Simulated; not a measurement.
Base system: a 12-atom supercell of RuO2 in the rutile structure (space group P4_2/mnm, No. 136) at its relaxed geometry.

```
RuO2
1.0
    4.47993     0.00000    -3.10691
    0.00000     4.47993    -3.10691
    0.00000     4.47993     3.10691
Ru O
4 8
Cartesian
  2.23996   6.71989  -1.55345
  2.23996   2.23996  -1.55345
  0.00000   0.00000   0.00000
  0.00000   4.47993   0.00000
  3.60780   3.60780  -4.66036
  3.60780   3.60780  -1.55345
  1.36783   3.11210   0.00000
  1.36783   7.59203   0.00000
  3.11210   5.84776  -3.10691
  3.11210   5.84776   0.00000
  0.87213   5.35206  -1.55345
  0.87213   5.35206   1.55345
```

The values are results of Kohn–Sham DFT with the r2SCAN functional, run with PAW and 500 eV plane waves, no spin-orbit coupling, not measurements.

Before the change:

- Pressure = 0.0 GPa

It is then changed as follows: one Li atom is added in an open site, starting 1.70 Å from the nearest host atom, atoms relaxed at fixed cell, starting from a slightly rattled geometry.

How does this affect the final site of the added atom, pressure and largest displacement of a host atom from its site in the perfect cell?

The final site of the added atom comes out as 4 O at 1.82 Å; the pressure goes from zero to 11.3 GPa; the largest displacement of a host atom from its site in the perfect cell comes out as 0.08 Å.

The cell is small, so the values are those of an ordered compound at a high defect concentration; dilute-limit values will differ. Starting moments died away, wholly or in part, for the base; another magnetic solution may exist. No Hubbard U is applied, and correlation can decide whether such a compound is a metal. All final runs are without spin polarisation. The defect cell is not spin-polarised.
